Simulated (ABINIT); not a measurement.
Variants of one calculation on SiC (P6_3mc, 12 atoms in the cell)

```xyz
12
Lattice="3.0003 0.0000 0.0000 -1.5002 2.5984 0.0000 0.0000 0.0000 14.7236" Properties=species:S:1:pos:R:3 pbc="T T T"
Si     0.0000     1.7322    12.2647
Si     1.5002     0.8661     4.9028
Si     1.5002     0.8661     9.8133
Si     0.0000     1.7322     2.4515
Si     0.0000     0.0000     7.3578
Si     0.0000     0.0000    14.7197
C      0.0000     0.0000    12.8739
C      0.0000     0.0000     5.5121
C      0.0000     1.7322    10.4243
C      1.5002     0.8661     3.0625
C      1.5002     0.8661     7.9731
C      0.0000     1.7322     0.6113
```

Base run A: PBE, PAW (JTH v2.0 PBE PAW) in ABINIT, self-consistent single point.

Its settings: pseudos = [Si.GGA_PBE-JTH.xml, C.GGA_PBE-JTH.xml]; ecut = 571 eV; pawecutdg = 1143 eV; pawxcdev = 0; ixc = 11; occopt = 7; tsmear = 0.00036749 Ha; ngkpt = 8 8 1; nshiftk = 1; shiftk = 0 0 0; potentials = JTH v2.0 PBE PAW; nband = 31; kptopt = 1; nstep = 60; tolvrs = 1e-10.

The starting cell comes from a database of computed structures (which also holds hypothetical and non-ambient phases and stackings), without a prior relaxation at this level. Its lattice was rescaled by a random factor within 2.5 % of one. In the base run, with a pressure of about 23 GPa the cell is away from its equilibrium volume at this level.

ΔF is the free energy per atom less that of run A. 

Runs:
- B: nband: 31 → 28
- C: ngkpt: 8 8 1 → 7 7 2
- D: ecut: 571 eV → 354 eV; pawecutdg: 1143 eV → 707 eV
- E: ecut: 571 eV → 871 eV; pawecutdg: 1143 eV → 1742 eV
- F: pawecutdg: 1143 eV → 1714 eV
- G: diemac: default → 30
- H: iscf: default → 2; diemix: default → 0.7
- I: pawntheta: default → 20; pawnphi: default → 21

| run | ΔF (meV/atom) | pressure (GPa) | largest force (eV/Å) | gap on the mesh (eV) | k-points |
|---|---|---|---|---|---|
| A | 0.00 | 23.11 | 0.021 | 2.009 | 10 |
| B | 0.00 | 23.11 | 0.021 | 2.009 | 10 |
| C | 0.02 | 23.11 | 0.031 | 2.166 | 16 |
| D | 25.3 | 20.92 | 0.023 | 2.003 | 10 |
| E | -2.4 | 22.97 | 0.016 | 2.009 | 10 |
| F | 1.39 | 22.95 | 0.019 | 2.008 | 10 |
| G | 0.00 | 23.11 | 0.021 | 2.009 | 10 |
| H | 0.00 | 23.11 | 0.021 | 2.009 | 10 |
| I | 0.00 | 23.11 | 0.021 | 2.009 | 10 |

Run F against A: The free energy goes up by 1.4 meV/atom, the pressure goes from 23.11 to 22.95 GPa, the largest force moves little (0.021 to 0.019 eV/Å) and the gap on the mesh hardly changes (2.009 to 2.008 eV).

Run C against A: The free energy hardly moves (within 1 meV/atom), the pressure stays at 23.11 GPa, the largest force goes from 0.021 to 0.031 eV/Å and the gap on the mesh goes from 2.009 to 2.166 eV.
